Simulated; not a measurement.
# A computed series for CdS: response to strain

Base system: CdS in the wurtzite structure (space group P6_3mc, No. 186; a = 4.1244 Å, c = 6.7082 Å).

Strains are applied to the cell and any free atomic positions relax.

Method: plane-wave PAW DFT at the PBEsol level (unnamed code 420 eV), spin-orbit coupling left out.

Notes on the quantities. energy relative to the base: free energy F.

```json
[
 {"case": "base", "width of the top valence band": "1.74 eV", "electron mass": "0.11 mₑ along c, 0.12 mₑ across (at Γ)", "band gap": "1.09 eV", "shortest interatomic distance": "2.521 Å", "energy relative to the base": "0 meV/atom"},
 {"case": "isotropic strain −3.00 %", "width of the top valence band": "2.04 eV", "electron mass": "0.13 mₑ along c, 0.14 mₑ across (at Γ)", "band gap": "1.29 eV", "shortest interatomic distance": "2.445 Å", "energy relative to the base": "+43 meV/atom"},
 {"case": "isotropic strain −2.40 %", "width of the top valence band": "1.98 eV", "electron mass": "0.12 mₑ along c, 0.13 mₑ across (at Γ)", "band gap": "1.25 eV", "shortest interatomic distance": "2.461 Å", "energy relative to the base": "+27 meV/atom"},
 {"case": "isotropic strain −1.80 %", "width of the top valence band": "1.92 eV", "electron mass": "0.12 mₑ along c, 0.13 mₑ across (at Γ)", "band gap": "1.21 eV", "shortest interatomic distance": "2.476 Å", "energy relative to the base": "+15 meV/atom"},
 {"case": "isotropic strain −1.20 %", "width of the top valence band": "1.86 eV", "electron mass": "0.12 mₑ along c, 0.13 mₑ across (at Γ)", "band gap": "1.17 eV", "shortest interatomic distance": "2.491 Å", "energy relative to the base": "+6.4 meV/atom"},
 {"case": "isotropic strain −0.60 %", "width of the top valence band": "1.80 eV", "electron mass": "0.12 mₑ along c, 0.12 mₑ across (at Γ)", "band gap": "1.13 eV", "shortest interatomic distance": "2.506 Å", "energy relative to the base": "+1.6 meV/atom"}
]
```

Effective masses come from finite differences of ±0.01 Å⁻¹. No phonon test of stability was made.
